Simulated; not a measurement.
# F on the 1x1 (0001) surface of Nb2AlC (cut with top plane Al), one in a 1x1 cell, started at the site 'hollow Al-Al-Al over C at depth 3.5 Å'

Calculation: PBE (plane waves to 420 eV, PAW).

Slab: 10 atoms, 13.9 Å thick at the start under the adsorbate; k 10x10x1, smearing 0.1 eV, dipole-corrected; 4 atoms held, the rest relaxed; held to the start's symmetry, so lower structures may exist; no spin, no spin-orbit, no U, no dispersion correction. At the end it is bonded to Al. In PBE this state lies 0.09 eV over the lowest of the starts that converged ('bridge Al-Al (span 3.1 Å)').

```json
{
 "adsorption energy against ½ F2(g)": "-4.34 eV",
 "work_function_of_the_top_face": "4.77 eV",
 "change_of_the_work_function": "0.64 eV",
 "change_of_the_step_from_the_bottom_to_the_top_vacuum_level_against_the_clean_slab": "0.63 eV",
 "energy_released_by_relaxation": "0.74 eV",
 "height of the binding atom over the mean of the host atoms within 0.3 Å of the top one": "1.188 Å",
 "nearest_host_atoms_of_the_binding_atom": "Al at 2.16 Å, Nb at 3.85 Å, C at 4.64 Å",
 "largest_move_of_a_host_atom": "0.02 Å",
 "cost": "roughly 90 core-seconds"
}
```

A negative adsorption energy means that the adsorbate is more stable on the surface than in its reference.
